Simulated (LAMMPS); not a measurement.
Simulation of 160 S and 160 Zn atoms arriving one at a time, 3 ps apart with 0.2 eV each, on 1229 Å² of the (111) face of ZnS (zinc blende) held at 400 K.

Level of theory: classical MD, pair style sw, file CdTeZnSeHgS0.sw, run in LAMMPS.

The crystalline share of the atoms inside the film is 0.43 and the mean coordination inside the film is 3.77. The mean height of the film is 6.7 Å and the rms roughness is 1.4 Å. The share of arrivals that stuck comes out as 320 of 320. The share of arrivals found below the old surface comes out as 0 of 320 and the substrate atoms found in the film is 0. The film grown comes out as partly crystalline, the composition of the film comes out as 50 % S, 50 % Zn and the cost is very roughly 19 core-minutes.

Potential: file CdTeZnSeHgS0.sw of the LAMMPS distribution; its header cites Zhou, Ward, Martin, van Swol, Cruz-Campa, and D. Zubia, Phys. Rev. B, 88, 085309 (2013).

Caution: growth rates of MD are many orders above those of real deposition. Caution: the face is polar, and the species on top of the substrate isn't recorded.
